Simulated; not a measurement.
We look at the energy change on adding 4 Cl to slab B from Cl2 (gas). Reaction: cell B + 2 Cl2 (gas) → cell A. The sign is products less reactants.

Cell A: a slab of Si (diamond, Fd-3m) cut along (100), 28 atoms, rectangular cell of 3.87 × 7.74 Å (29.9 Å²), symmetry P2/m within 0.02 Å, 18.7 Å thick under 16 Å of vacuum, in-plane vectors held at the crystal's; planes from bottom to top: Cl2 | Si2 × 12 | Cl2; added, foreign or displaced atoms, above the top plane and below the bottom plane: two times Si2Cl2 (a Si dimer with a Cl on each Si), each Si of it bound to 2 Si of the slab at 2.37 Å; against B it holds 4 Cl more, on a cell with two atoms a plane; spin state with PBE: run without spin, k-point mesh 8×4×1.
```yaml
crystal:
  lattice:
    - [3.86767, 0.00000, 0.00000]
    - [0.00000, 7.73533, 0.00000]
    - [0.00000, 0.00000, 34.47784]
  atoms:
    - { symbol: Si, position: [0.00000, 0.09302, 0.71368] }
    - { symbol: Si, position: [0.00000, 0.40668, 0.71392] }
    - { symbol: Si, position: [0.50000, 0.01276, 0.67833] }
    - { symbol: Si, position: [0.50000, 0.48737, 0.67870] }
    - { symbol: Si, position: [0.50000, 0.25094, 0.63519] }
    - { symbol: Si, position: [0.50000, 0.74932, 0.64235] }
    - { symbol: Si, position: [0.00000, 0.25117, 0.59649] }
    - { symbol: Si, position: [0.00000, 0.74888, 0.60174] }
    - { symbol: Si, position: [0.00000, 0.50564, 0.55896] }
    - { symbol: Si, position: [0.00000, 0.99445, 0.56004] }
    - { symbol: Si, position: [0.50000, 0.50378, 0.51904] }
    - { symbol: Si, position: [0.50000, 0.99619, 0.52062] }
    - { symbol: Si, position: [0.50000, 0.75381, 0.47938] }
    - { symbol: Si, position: [0.50000, 0.24622, 0.48096] }
    - { symbol: Si, position: [0.00000, 0.75555, 0.43996] }
    - { symbol: Si, position: [0.00000, 0.24436, 0.44104] }
    - { symbol: Si, position: [0.00000, 0.00112, 0.39826] }
    - { symbol: Si, position: [0.00000, 0.49883, 0.40351] }
    - { symbol: Si, position: [0.50000, 0.00068, 0.35765] }
    - { symbol: Si, position: [0.50000, 0.49906, 0.36481] }
    - { symbol: Si, position: [0.50000, 0.26263, 0.32130] }
    - { symbol: Si, position: [0.50000, 0.73724, 0.32167] }
    - { symbol: Si, position: [0.00000, 0.34332, 0.28608] }
    - { symbol: Si, position: [0.00000, 0.65698, 0.28632] }
    - { symbol: Cl, position: [0.00000, 0.00175, 0.77022] }
    - { symbol: Cl, position: [0.00000, 0.49721, 0.77052] }
    - { symbol: Cl, position: [0.00000, 0.25279, 0.22948] }
    - { symbol: Cl, position: [0.00000, 0.74825, 0.22978] }
```

Cell B: a slab of Si (diamond, Fd-3m) cut along (100), 24 atoms, rectangular cell of 3.87 × 7.74 Å (29.9 Å²), symmetry Pm within 0.02 Å, 15.2 Å thick under 16 Å of vacuum, in-plane vectors held at the crystal's; planes from bottom to top: Si × 2 | Si2 × 10 | Si × 2; added, foreign or displaced atoms, within the planes: two times Si bound to 3 Si at 2.30–2.34 Å; spin state with PBE: run without spin, k-point mesh 8×4×1.
```yaml
crystal:
  lattice:
    - [3.86767, 0.00000, 0.00000]
    - [0.00000, 7.73533, 0.00000]
    - [0.00000, 0.00000, 31.31153]
  atoms:
    - { symbol: Si, position: [0.00000, 0.06888, 0.74264] }
    - { symbol: Si, position: [0.00000, 0.35233, 0.72006] }
    - { symbol: Si, position: [0.50000, 0.02281, 0.69840] }
    - { symbol: Si, position: [0.50000, 0.49446, 0.69706] }
    - { symbol: Si, position: [0.50000, 0.25078, 0.64811] }
    - { symbol: Si, position: [0.50000, 0.75999, 0.65753] }
    - { symbol: Si, position: [0.00000, 0.26054, 0.60550] }
    - { symbol: Si, position: [0.00000, 0.75564, 0.61264] }
    - { symbol: Si, position: [0.00000, 0.51535, 0.56452] }
    - { symbol: Si, position: [0.00000, 0.00121, 0.56643] }
    - { symbol: Si, position: [0.50000, 0.51270, 0.52058] }
    - { symbol: Si, position: [0.50000, 0.00270, 0.52307] }
    - { symbol: Si, position: [0.50000, 0.76296, 0.47697] }
    - { symbol: Si, position: [0.50000, 0.25267, 0.47941] }
    - { symbol: Si, position: [0.00000, 0.76544, 0.43366] }
    - { symbol: Si, position: [0.00000, 0.25121, 0.43543] }
    - { symbol: Si, position: [0.00000, 0.00969, 0.38735] }
    - { symbol: Si, position: [0.00000, 0.50675, 0.39454] }
    - { symbol: Si, position: [0.50000, 0.01318, 0.34241] }
    - { symbol: Si, position: [0.50000, 0.49732, 0.35192] }
    - { symbol: Si, position: [0.50000, 0.27325, 0.30072] }
    - { symbol: Si, position: [0.50000, 0.74468, 0.30394] }
    - { symbol: Si, position: [0.00000, 0.32178, 0.25670] }
    - { symbol: Si, position: [0.00000, 0.60370, 0.28042] }
```

Reference: an isolated Cl2 molecule (singlet) in a box of 11 × 11 × 14 Å.

Computed with an electronic-structure code (plane waves, PAW), its PAW set soft_1, cutoff 420 eV, 500 eV for r2SCAN. The structures are at rest with PBE, within the held lattices; other levels are single points on them. HSE06 runs on coarser k-point meshes, mended by the PBE difference between the two meshes. Neutral cells; Fermi-Dirac smearing of at most 0.05 eV in the solids, energies taken to zero width. The lattices are those relaxed with PBE, so at other levels the solids can be strained, which adds to the spread. Larger cells are relaxed from a start prepared with the learned potential CHGNet till forces fall under 0.03 eV/Å, which some starts already meet. A dispersion term (D3(BJ), or D4 for r2SCAN) was computed beside these levels and is taken off wherever the name lacks it. Space groups of crystals are read within 0.01 Å. Nuclei at rest; no vibrational terms. No structure search was made; lower ones may exist. No correction for cell size. Cell A has symmetry P2/m within 0.02 Å and got no random move, so less symmetric positions, which may lie lower, weren't tried. Cell B has symmetry Pm within 0.02 Å and got no random move, so less symmetric positions, which may lie lower, weren't tried.

### Question
What value does r2SCAN give?

### Answer
-11.22 eV, for cell B + 2 Cl2 (gas) → cell A.

### Question
List the value at the remaining levels and say how far they part.

### Answer
```tsv
Level	value (eV)	less r2SCAN
PBE	-10.04	1.18
HSE06	-10.85	0.37
```

The levels shown span 1.18 eV, from r2SCAN (-11.22) to PBE (-10.04).

The program is an electronic-structure code.
